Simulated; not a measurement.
Structures of equal composition on the (113) surface of silicon: 1 pair of surface atoms bonded, Ge on one of 4 surface atoms, H on every dangling bond; 1 pair of surface atoms bonded, Ge on one of 4 atoms of the third shell, H on every dangling bond. The slabs share one bottom face, and each structure is named by its start. These are constructed structures in small cells; real faces may alloy, dewet or reconstruct in larger ones, and not all known structures of the face are among them. Slabs of about 17 Å, Fermi-Dirac smearing of 0.025 eV. Bottom of the slabs: built like the top, H on every dangling bond, free. Relaxed from the named starts with such symmetry as they have, on meshes of like density; energies extrapolated to zero smearing; spin only where a row says so; no spin-orbit coupling, no U. Brackets mark spin-polarised runs, whose order is one that fits the cell. Where a second, spin-polarised start was run, the lower counts.

All values below come from PBE (plane waves to 420 eV, PAW).

Question: Put the candidates in order of energy per 1x1 cell, lowest first, for PBE.

Answer: 1 pair of surface atoms bonded, Ge on one of 4 atoms of the third shell, H on every dangling bond (0.000 eV, gap 1.00 eV on the mesh), 1 pair of surface atoms bonded, Ge on one of 4 surface atoms, H on every dangling bond (0.037 eV, gap 1.02 eV on the mesh)
